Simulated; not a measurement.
Consider this model of amorphous Ti$_{16}$Te$_{32}$.

```yaml
crystal:
  lattice:
    - [10.81865, 0.00000, 0.00000]
    - [0.00000, 10.81865, 0.00000]
    - [0.00000, 0.00000, 10.81865]
  atoms:
    - { symbol: Ti, position: [0.65502, 0.34847, 0.61710] }
    - { symbol: Ti, position: [0.75718, 0.07915, 0.49820] }
    - { symbol: Ti, position: [0.36703, 0.12059, 0.34008] }
    - { symbol: Ti, position: [0.81527, 0.56597, 0.22884] }
    - { symbol: Ti, position: [0.65433, 0.61797, 0.61539] }
    - { symbol: Ti, position: [0.77348, 0.24533, 0.87553] }
    - { symbol: Ti, position: [0.11152, 0.74764, 0.13629] }
    - { symbol: Ti, position: [0.87727, 0.83441, 0.09070] }
    - { symbol: Ti, position: [0.00292, 0.99150, 0.31894] }
    - { symbol: Ti, position: [0.27050, 0.76394, 0.82225] }
    - { symbol: Ti, position: [0.48669, 0.30191, 0.16595] }
    - { symbol: Ti, position: [0.78129, 0.73952, 0.84893] }
    - { symbol: Ti, position: [0.27350, 0.99238, 0.57621] }
    - { symbol: Ti, position: [0.88184, 0.13253, 0.10596] }
    - { symbol: Ti, position: [0.26484, 0.50476, 0.06198] }
    - { symbol: Ti, position: [0.36295, 0.27975, 0.73712] }
    - { symbol: Te, position: [0.21050, 0.73880, 0.58483] }
    - { symbol: Te, position: [0.89488, 0.23925, 0.64674] }
    - { symbol: Te, position: [0.02615, 0.81834, 0.85284] }
    - { symbol: Te, position: [0.60026, 0.68104, 0.36499] }
    - { symbol: Te, position: [0.01192, 0.26637, 0.93764] }
    - { symbol: Te, position: [0.41102, 0.50430, 0.29428] }
    - { symbol: Te, position: [0.35165, 0.73782, 0.06096] }
    - { symbol: Te, position: [0.08825, 0.99884, 0.08077] }
    - { symbol: Te, position: [0.24417, 0.90268, 0.32493] }
    - { symbol: Te, position: [0.81193, 0.48388, 0.47358] }
    - { symbol: Te, position: [0.95419, 0.58611, 0.01426] }
    - { symbol: Te, position: [0.52005, 0.76914, 0.77412] }
    - { symbol: Te, position: [0.77595, 0.83410, 0.60951] }
    - { symbol: Te, position: [0.73794, 0.97788, 0.25718] }
    - { symbol: Te, position: [0.46475, 0.40150, 0.94036] }
    - { symbol: Te, position: [0.93563, 0.75585, 0.33464] }
    - { symbol: Te, position: [0.48694, 0.05808, 0.12024] }
    - { symbol: Te, position: [0.10601, 0.53023, 0.28019] }
    - { symbol: Te, position: [0.44538, 0.48013, 0.59719] }
    - { symbol: Te, position: [0.23640, 0.27072, 0.17788] }
    - { symbol: Te, position: [0.57959, 0.14188, 0.72561] }
    - { symbol: Te, position: [0.75880, 0.99829, 0.92984] }
    - { symbol: Te, position: [0.58752, 0.24492, 0.39600] }
    - { symbol: Te, position: [0.23623, 0.23653, 0.52295] }
    - { symbol: Te, position: [0.73772, 0.49067, 0.81248] }
    - { symbol: Te, position: [0.73391, 0.33878, 0.12089] }
    - { symbol: Te, position: [0.50875, 0.96330, 0.48277] }
    - { symbol: Te, position: [0.66659, 0.68988, 0.06816] }
    - { symbol: Te, position: [0.28232, 0.03968, 0.82002] }
    - { symbol: Te, position: [0.94064, 0.22416, 0.34179] }
    - { symbol: Te, position: [0.01659, 0.98425, 0.57495] }
    - { symbol: Te, position: [0.20376, 0.49953, 0.81188] }
```

These are PBE-D3(BJ), scalar-relativistic without spin-orbit coupling, PAW (unnamed code default set, large-core Te) (plane waves to 420 eV) values and carry that method's errors. Neutral PBE cell, which sets pressure and energy: sampling: a 2×2×2 Γ-centred mesh; Fermi-Dirac width 0.05 eV; no spin polarisation.

It comes from a melt-quench run on a machine-learned potential (CHGNet), relaxed afterwards by DFT. The hot cell was widened where its pressure passed 15 GPa and brought back towards the set density. It is the lowest in DFT energy of 3 quenches. It is a model cell: composition and starting density were chosen by hand, and all elements were melted together. The geometry includes D3(BJ) dispersion. Its density started from a set value of 5.92 and ended at 6.36 g/cm³. The simulated quench (nominally 66 K/ps over its main leg) is rapid and tends to freeze in more defects than a deposited or slowly cooled glass has. A cell of this size samples the disorder only roughly. The volume was free in the relaxation, at fixed shape, which ran on one k-point at (1/4, 1/4, 1/4). On the 2×2×2 mesh a pressure of 0.04 GPa is left, with force and stress components of up to 0.30 eV/Å and 0.6 GPa.

Question: Give the energy against reference phases and the spacing of the highest filled and lowest empty levels.

Answer: 
The energy relative to TiTe2 (P-3m1) (lowest mix at this level among the phases computed, not always the ambient ones) is 0.250 eV/atom and the gap on a 2×2×2 Γ-centred mesh (PBE) is within the smearing (under twice its width).

The levels at the Fermi energy are partly filled. A closed spacing in one fast-quenched cell at PBE doesn't show the material to be a metal.

Neighbours within Ti-Ti 3.96 Å, Ti-Te 3.60 Å, Te-Te 3.31 Å count as bonded.
